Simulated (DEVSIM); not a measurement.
Device: abrupt InP p-n junction, at 300 K.

| layer (left to right) | material | thickness (μm) | Nd (cm⁻³) | Na (cm⁻³) | τn (s) | τp (s) |
|---|---|---|---|---|---|---|
| 1 | InP | 0.140 | - | 5.9e16 | 1.7e-8 | 1.7e-8 |
| 2 | InP | 2.10 | 2.4e14 | - | 1.7e-8 | 1.7e-8 |

Left contact: ohmic. Right contact: ohmic. Voltage is applied to the left contact. Recombination: SRH at mid-gap. Mobility is constant in doping.

This is a model device: material constants are rounded textbook-type values typed into the input, and sizes, dopings and lifetimes were drawn at random. Values at 300 K.

```
parameter         InP
-------------  ------
gap (eV)        1.344
affinity (eV)    4.38
permittivity     12.5
Nc (cm⁻³)      5.7e17
Nv (cm⁻³)      1.1e19
μn (cm²/Vs)      5200
μp (cm²/Vs)       170
```

Simulated with DEVSIM: 1D drift-diffusion, Boltzmann statistics, complete ionisation; no tunnelling, impact ionisation, image-force lowering or self-heating.

Give the dark forward current.


(V (V), J (A/cm²)): (0.05, 1.7e-9); (0.10, 6.0e-9); (0.15, 1.8e-8); (0.20, 5.0e-8); (0.30, 3.9e-7); (0.35, 1.1e-6); (0.40, 3.1e-6); (0.45, 9.0e-6); (0.50, 2.7e-5); (0.55, 9.1e-5); (0.60, 0.00034); (0.70, 0.0073); (0.75, 0.040); (0.80, 0.23); (0.85, 1.3); (0.90, 7.1); (0.95, 32); (1.05, 260); (1.10, 460); (1.15, 680); (1.20, 880); (1.25, 1100); (1.30, 1200); (1.35, 1400); (1.45, 1700); (1.50, 1800); (1.55, 1900); (1.60, 2000)
